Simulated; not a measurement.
**C (diamond, Fd-3m, No. 227, 2 atoms in the cell): band gap by level of theory**

No measured value is used here.

```
level (code)                value (eV)  cell (Å³/atom)
---------------------  ---------------  --------------
LDA           4.18 (indirect)            5.51
PBE           4.13 (indirect)            5.70
PBEsol        4.04 (indirect)            5.61
PBE-D3(BJ)    4.16 (indirect)            5.63
r²SCAN        4.36 (indirect)            5.64
r²SCAN+rVV10  4.34 (indirect)            5.63
HSE06         5.32 (indirect)            5.61
G0W0@PBEsol   5.62 (indirect)            5.61
```

Computed values are for a static lattice.  G0W0@PBEsol: the correction to the complete basis was taken at k points off the band edges. Values are at the level's own equilibrium cell; HSE06 at the PBEsol cell; G0W0@PBEsol at the PBEsol cell. Cutoffs and k meshes differ between the levels. The program's density-functional and Hartree–Fock values are scalar-relativistic unless marked +SOC, with PAW data made under PBE.

The starting cell was built by geometry; the relaxed structure is that of diamond.

The program is a code for electronic structure.
